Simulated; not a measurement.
Defect: Ti vacancy in rock-salt TiN, neutral cell. The step: one Ti atom jumps into the vacancy from a nearby Ti site; the atom moves 2.85 Å along (0.00, -0.47, -0.47) of the unit cell; the moving atom starts with neighbours 2 N at 2.07, 2 N at 2.12, 2 N at 2.18 Å and ends with 2 N at 2.07, 2 N at 2.12, 2 N at 2.18 Å. DFT values are from the program (plane-wave PAW, 420 eV unless said) in a cell of 64 host sites, spin-restricted, static, with no finite-size correction. Forms of the defect that were not tried may lie lower. For the PBE band: the saddle point's order was not checked, and it lies on a symmetry element of the cell, where a band can be held.

| Level | Forward barrier (eV) | Cost of the band or of the saddle's single point |
|---|---|---|
| CHGNet universal potential (has no charge state), its own band | 2.20 | - |
| PBE, a 3×3×3 k-point mesh shifted by half a step, band relaxed | 3.79 | very roughly 4 core-hours |
| PBE, a 4×4×4 k-point mesh shifted by half a step, same geometries | 3.73 | around 13 core-minutes (rough) |
| r2SCAN at 500 eV, a 3×3×3 k-point mesh shifted by half a step, same geometries | [?] | roughly 10 core-minutes |

### Question
Fill in the missing entries.

### Answer

- r2SCAN at 500 eV, a 3×3×3 k-point mesh shifted by half a step, same geometries, Forward barrier (eV): 3.80

The program is a code for electronic structure.
